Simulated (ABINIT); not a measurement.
## Short convergence ladders for WC (P3m1, 2 atoms in the cell)

```
CELL_PARAMETERS angstrom
      1.46227    -2.53274     0.00000
      1.46227     2.53274     0.00000
      0.00000     0.00000     2.85420
ATOMIC_POSITIONS crystal
  W  0.00000 0.00000 0.01752
  C  0.33333 0.66667 0.50000
```

Base method: LDA (PW92), norm-conserving pseudopotentials (PseudoDojo nc-sr-04 LDA standard) (plane waves; ABINIT).

Base settings: pseudos = [W.upf, C.upf]; ecut = 41 Ha; occopt = 7; tsmear = 0.00367493 Ha; ngkpt = 6 6 5; nshiftk = 1; shiftk = 0 0 0; potentials = PseudoDojo nc-sr-04 LDA standard; nband = 14; kptopt = 1.

The count of work is k-points × plane waves × bands × iterations; it is no time. 

**Shifted k-point meshes**

In this ladder: shiftk = 0.5 0.5 0.5; chksymbreak = 0. In this hexagonal cell such a shift breaks the threefold symmetry of the mesh, which ABINIT accepts only with its symmetry check off.

Only quantities that move along the ladder and can be compared are tabulated.

```tsv
ngkpt	free energy less the last step's (meV/atom)	pressure (GPa)	largest difference of a force vector from the last step's (eV/Å)	count of work / last
2 2 2	-305.34	-21.40	0.008	0.014
3 3 3	-107.95	-19.81	0.072	0.051
4 4 4	-13.32	-16.67	0.050	0.10
5 5 5	-3.68	-16.97	0.024	0.22
6 6 6	0.14	-16.98	0.014	0.35
7 7 7	-0.80	-17.00	0.012	0.56
9 9 8	0.00	-16.90	0.000	1.0
```

Coarsest ngkpt that holds the forces within 0.02 eV/Å: not settled: the last two steps still differ by 0.012 eV/Å, over half the tolerance, so the ladder does not show it.

Coarsest ngkpt that holds the pressure within 0.5 GPa of the last step, with all finer ones: 4 4 4, at 0.10 of the last step's count of work; the step before is off by 2.9 GPa.

Coarsest ngkpt that holds the free energy within 2 meV/atom of the last step, with all finer ones: 6 6 6, at 0.35 of the last step's count of work; the step before is off by 3.7 meV/atom.

**The k-point mesh at a smearing width of 0.3 eV**

In this ladder: tsmear = 0.0110248 Ha.

Only quantities that move along the ladder and can be compared are tabulated.

```csv
ngkpt,free energy less the last step's (meV/atom),pressure (GPa),largest difference of a force vector from the last step's (eV/Å),count of work / last
5 5 4,22.06,-16.19,0.150,0.036
6 6 5,0.96,-16.77,0.042,0.063
7 7 6,3.20,-16.49,0.008,0.093
10 10 9,-0.94,-16.79,0.006,0.24
12 12 10,-0.14,-16.76,0.006,0.38
17 17 15,0.00,-16.78,0.000,1.0
```

Coarsest ngkpt that holds the forces within 0.02 eV/Å of the last step, with all finer ones: 7 7 6, at 0.093 of the last step's count of work; the step before is off by 0.042 eV/Å.

Coarsest ngkpt that holds the pressure within 0.2 GPa of the last step, with all finer ones: 10 10 9, at 0.24 of the last step's count of work; the step before is off by 0.30 GPa.

Coarsest ngkpt that holds the free energy within 0.5 meV/atom of the last step, with all finer ones: 12 12 10, at 0.38 of the last step's count of work; the step before is off by 0.94 meV/atom.

**The width of Methfessel-Paxton smearing**

In this ladder: occopt = 6; ngkpt = 10 10 8.

Narrow widths need finer meshes than wide ones, so the last steps can hold mesh noise.

Only quantities that move along the ladder and can be compared are tabulated; pressure and forces are left out, as mesh noise rules them at narrow widths.

| tsmear | free energy less the last step's (meV/atom) |
|---|---|
| 0.0367493 Ha | 15.00 |
| 0.0183747 Ha | 2.67 |
| 0.0110248 Ha | 0.41 |
| 0.00734986 Ha | 0.02 |
| 0.00367493 Ha | 0.00 |

Widest tsmear that holds the free energy within 0.5 meV/atom of the last step, with all finer ones: 0.0110248 Ha; the step before is off by 2.7 meV/atom.

On the base run: the starting cell has typed, rounded lattice constants, without a prior relaxation at this level. Its lattice was rescaled by up to half a per cent. One atom was moved a little off its site on purpose. Spin polarisation is off. In the base run, with a pressure of about -17 GPa the cell is away from its equilibrium volume at this level. Without a gap this mesh is coarse (it stands for a supercell whose shortest vector is 14 Å).

Left out of this page: 2 runs of the series outside the window shown, repeating another row's setting, or not comparable.
